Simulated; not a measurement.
Starting structure for the (11-22) surface of WC-type WN in its 1x1 cell (cut with top plane N + W, bottom plane N + W), outermost plane spacing 1.02 Å in the ideal cut.

```
CELL_PARAMETERS angstrom
      4.08058     0.00000     0.00000
      0.00000     4.96759     0.00000
      0.00000     0.00000    26.50000
ATOMIC_POSITIONS crystal
  N  0.24700 0.83333 0.30753
  W  0.74700 0.00000 0.30753
  N  0.49400 0.33333 0.34603
  W  0.99400 0.50000 0.34603
  N  0.74100 0.83333 0.38452
  W  0.24100 0.00000 0.38452
  N  0.98800 0.33333 0.42301
  W  0.48800 0.50000 0.42301
  N  0.23500 0.83333 0.46151
  W  0.73500 0.00000 0.46151
  N  0.48200 0.33333 0.50000
  W  0.98200 0.50000 0.50000
  N  0.72900 0.83333 0.53849
  W  0.22900 0.00000 0.53849
  N  0.97600 0.33333 0.57699
  W  0.47600 0.50000 0.57699
  N  0.22300 0.83333 0.61548
  W  0.72300 0.00000 0.61548
  N  0.47001 0.33333 0.65397
  W  0.97001 0.50000 0.65397
  N  0.71701 0.83333 0.69247
  W  0.21701 0.00000 0.69247
```

These are PBE (plane waves to 420 eV, PAW) values and carry that method's errors.

Slab: 22 atoms, N11W11, 10.2 Å thick at the start (thin: gaps and levels are the slab's own); k 9x8x1, smearing 0.1 eV, dipole-corrected; all atoms relaxed; symmetry of the start imposed; no spin, no spin-orbit, no U.

Task: Which atoms move most when this structure relaxes, how far, and what energy is gained?

Result: the energy falls by 0.93 eV. Moves over a fifth of the largest (Å, atoms counted from 1):

```csv
atom,Δx,Δy,Δz
N1,-0.19,0.05,0.11
N21,0.19,0.05,-0.11
W2,-0.08,-0.01,0.18
W22,0.08,-0.01,-0.18
N3,-0.07,0.01,0.01
N19,0.07,0.01,-0.01
W6,-0.05,0.02,0.02
W18,0.05,0.02,-0.02
W8,-0.02,-0.04,-0.02
W16,0.02,-0.04,0.02
```

Path of the relaxation:

```
step  E − E_final (eV)  largest force component (eV/Å)
----  ----------------  ------------------------------
1                0.929                           2.407
2                0.147                           0.551
3                0.031                           0.328
4                0.005                           0.112
6                0.000                           0.021
7                0.000                           0.009
```
